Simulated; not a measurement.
Starting geometry of a relaxation of a model of amorphous Ti₄₀O₇₈, as a machine-learned potential (CHGNet) left it. It is a model cell: composition and starting density were chosen by hand, and all elements were melted together. Formal charges leave 4 electrons over.

```
CELL_PARAMETERS angstrom
     11.18407     0.00000     0.00000
      0.00000    11.18407     0.00000
      0.00000     0.00000    11.18407
ATOMIC_POSITIONS crystal
  Ti 0.45108 0.36220 0.56665
  Ti 0.79201 0.51444 0.38417
  Ti 0.18113 0.39189 0.23174
  Ti 0.89127 0.77720 0.41182
  Ti 0.89510 0.42802 0.76323
  Ti 0.43606 0.74089 0.98810
  Ti 0.74272 0.04992 0.91537
  Ti 0.27535 0.77302 0.73902
  Ti 0.15268 0.32642 0.70248
  Ti 0.66650 0.52127 0.67446
  Ti 0.20935 0.00626 0.62814
  Ti 0.66065 0.96308 0.43217
  Ti 0.01518 0.98216 0.02764
  Ti 0.72913 0.13921 0.17721
  Ti 0.02030 0.64355 0.65141
  Ti 0.91789 0.32818 0.22525
  Ti 0.59046 0.07849 0.67023
  Ti 0.89627 0.64879 0.15449
  Ti 0.22875 0.19238 0.42450
  Ti 0.08182 0.45925 0.47115
  Ti 0.14705 0.81357 0.23946
  Ti 0.50197 0.23933 0.86800
  Ti 0.74428 0.27517 0.51314
  Ti 0.60406 0.68867 0.39426
  Ti 0.31887 0.01529 0.11698
  Ti 0.30442 0.62078 0.47305
  Ti 0.18453 0.13384 0.87501
  Ti 0.94311 0.11333 0.70647
  Ti 0.34995 0.51145 0.79331
  Ti 0.40944 0.47090 0.05560
  Ti 0.12190 0.70496 0.95461
  Ti 0.45209 0.24871 0.27499
  Ti 0.68256 0.87008 0.13319
  Ti 0.61722 0.61242 0.13707
  Ti 0.34914 0.88285 0.42236
  Ti 0.64088 0.82320 0.77615
  Ti 0.41373 0.98352 0.83775
  Ti 0.08675 0.43502 0.97761
  Ti 0.73164 0.40299 0.98674
  Ti 0.94855 0.09010 0.40594
  O  0.59791 0.76679 0.23870
  O  0.60240 0.76302 0.01500
  O  0.42975 0.38868 0.19988
  O  0.04479 0.34806 0.34160
  O  0.65316 0.02871 0.06494
  O  0.80110 0.67238 0.31122
  O  0.10203 0.10321 0.37002
  O  0.50274 0.94578 0.41279
  O  0.00974 0.72974 0.29212
  O  0.64925 0.91990 0.64535
  O  0.43492 0.02680 0.67389
  O  0.86944 0.06637 0.02881
  O  0.39368 0.48522 0.47677
  O  0.20904 0.16122 0.70364
  O  0.59983 0.35073 0.50340
  O  0.24906 0.95148 0.79174
  O  0.78897 0.38743 0.63017
  O  0.52723 0.24371 0.70622
  O  0.03132 0.06482 0.85082
  O  0.17609 0.06236 0.03313
  O  0.70165 0.98627 0.27334
  O  0.19080 0.73824 0.10860
  O  0.28994 0.93393 0.25767
  O  0.67308 0.67557 0.72944
  O  0.90620 0.59205 0.75795
  O  0.61365 0.21235 0.26152
  O  0.79938 0.34424 0.37436
  O  0.45361 0.72121 0.45584
  O  0.40327 0.91705 0.01575
  O  0.41631 0.13059 0.16314
  O  0.70957 0.80522 0.45680
  O  0.89255 0.17427 0.53720
  O  0.28016 0.74829 0.90705
  O  0.92383 0.40267 0.92816
  O  0.02095 0.59260 0.03954
  O  0.05097 0.93781 0.17909
  O  0.05338 0.33842 0.12062
  O  0.15028 0.60862 0.53833
  O  0.30998 0.38006 0.68960
  O  0.23784 0.45906 0.08662
  O  0.75605 0.89432 0.87569
  O  0.78279 0.10771 0.75519
  O  0.62346 0.54522 0.29038
  O  0.18949 0.52879 0.86897
  O  0.51315 0.48043 0.69233
  O  0.57333 0.05790 0.84758
  O  0.36354 0.13492 0.90449
  O  0.94214 0.75524 0.56331
  O  0.79056 0.29713 0.11466
  O  0.15391 0.29531 0.88779
  O  0.11404 0.73188 0.75684
  O  0.05035 0.45773 0.65803
  O  0.66448 0.11559 0.51601
  O  0.28457 0.03995 0.48038
  O  0.25497 0.74902 0.36547
  O  0.41097 0.37215 0.91254
  O  0.44182 0.59087 0.90578
  O  0.33473 0.63324 0.67342
  O  0.58861 0.46381 0.05117
  O  0.82788 0.80712 0.12166
  O  0.02615 0.83505 0.95555
  O  0.72802 0.45612 0.82786
  O  0.87863 0.15573 0.26837
  O  0.88732 0.94032 0.40861
  O  0.27612 0.84832 0.58364
  O  0.25703 0.25310 0.27047
  O  0.65103 0.25662 0.93884
  O  0.04899 0.01227 0.60711
  O  0.47126 0.81982 0.81112
  O  0.93251 0.53595 0.47176
  O  0.98129 0.26681 0.73369
  O  0.89366 0.49286 0.23371
  O  0.20102 0.50787 0.35037
  O  0.15774 0.30556 0.52763
  O  0.43776 0.63159 0.12097
  O  0.40109 0.24269 0.44321
  O  0.68535 0.57513 0.50691
  O  0.77056 0.58052 0.06452
```

Method: PBE, scalar-relativistic without spin-orbit coupling (plane waves to 420 eV, PAW). Sampling: the zone centre alone; Fermi-Dirac width 0.02 eV; no spin polarisation. One k-point is coarse where levels lie close to the Fermi energy, as here: forces can move by some tenths of an eV/Å on a denser mesh. The cell may change its volume and shape.

Bonds are counted up to Ti-Ti 3.12 Å, Ti-O 2.60 Å, O-O 1.58 Å. Two cations that share two anions don't count as bonded, nor two that share one unless they lie closer than Ti-Ti 3.04 Å.

**Question.** What does the relaxation do?

**Answer.** The energy falls by 22 meV/atom in 30 steps, and the largest force component goes from 0.68 to 0.016 eV/Å. Self-consistency was reached. The volume changes by +4.0 %, to 1455.2 Å³ (the energy change holds a step of up to some meV/atom where a fresh plane-wave basis is taken at the new cell). Stress components of up to 0.0 GPa stay. Mean coordination at one set of cut-offs (metal atoms count anions alone where O, N, F or Cl are present): Ti 5.58 to 5.45, O 2.86 to 2.79. A later run seeded with moments kept them and lay lower, so this end isn't the lowest state found.

**Question.** Which 6 atoms move most, and how (Å, apart from the cell's own change and a common shift)?

**Answer.** 
| atom | dx | dy | dz |
|---|---|---|---|
| O49 | 0.09 | 0.57 | 0.56 |
| O50 | 0.32 | -0.24 | 0.67 |
| O58 | 0.50 | -0.29 | 0.25 |
| O84 | 0.04 | -0.48 | -0.39 |
| O81 | -0.03 | -0.10 | 0.58 |
| Ti26 | -0.10 | -0.04 | -0.58 |
